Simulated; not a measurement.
SnS in the rock salt structure (space group Fm-3m, No. 225)

```
CELL_PARAMETERS angstrom
      0.00000     2.87186     2.87186
      2.87186     0.00000     2.87186
      2.87186     2.87186     0.00000
ATOMIC_POSITIONS crystal
  Sn 0.50000 0.50000 0.50000
  S  0.00000 0.00000 0.00000
```

Calculations: Kohn–Sham DFT with the PBEsol functional, run with PAW and 420 eV plane waves, without spin-orbit coupling. Γ-centred 10×10×10 mesh, Fermi–Dirac width 0.05 eV.

| Property | Value |
|---|---|
| Volume per atom | 23.69 Å³ |
| Density | 5.29 g/cm³ |
| Band gap | below 0.30 eV (the smallest found along the high-symmetry path; both edges there are saddle points, so the true edges lie off the path and the gap may even close) |
| Total energy | -3417.780 eV/atom (σ→0; compares only within this code and set-up) |

Stability against distortions was not tested. A zero or small gap of SnS can be the functional's error rather than a property of the material.
